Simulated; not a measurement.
Start from HfS2 in the CdI2 type structure (space group P-3m1, No. 164; a = 3.606 Å, c = 5.768 Å; layered, stacked along the Cartesian z axis).

The other end (x = 1) is TaS₂ in the CdI2 type structure (space group P-3m1, No. 164; layered, stacked along the Cartesian z axis): 18.51 Å³/atom, gap zero.

All numbers come from PBE-D3(BJ), no SOC.

Base values:

| Property | Value |
|---|---|
| Shortest interatomic distance | 2.541 Å |

Now apply this change: a fraction x = 0.667 of the Hf sites is given to Ta, ordered in a cell of 9 atoms (starting symmetry C2/m) and fully relaxed.

Starting cell:

```
CELL_PARAMETERS angstrom
      3.48553     0.00000     0.00000
     -1.74276    -3.01855     5.57540
      0.00000    -6.03711    -5.57540
ATOMIC_POSITIONS crystal
  Hf 0.00000 0.00000 0.00000
  Ta 0.33333 0.66667 0.66667
  Ta 0.66667 0.33333 0.33333
  S  0.97306 0.94612 0.69360
  S  0.30640 0.61279 0.36027
  S  0.63973 0.27946 0.02694
  S  0.69360 0.38721 0.63973
  S  0.02694 0.05388 0.30640
  S  0.36027 0.72054 0.97306
```

Q: What happens to the shortest interatomic distance?

A: The shortest interatomic distance drops by 0.086 Å (2.541 Å → 2.455 Å).

Q: How does this affect the mixing energy?

A: The mixing energy is +0.02 eV/atom (to 0.01 eV only: unlike meshes or grids).

These are small ordered cells, not random alloys; other orderings at the same x differ. Spin-orbit coupling, missing from the scalar runs, can matter with Hf. Whether these cells are dynamically stable was not tested. All final runs are without spin polarisation. An odd electron count without spin: TaS2.
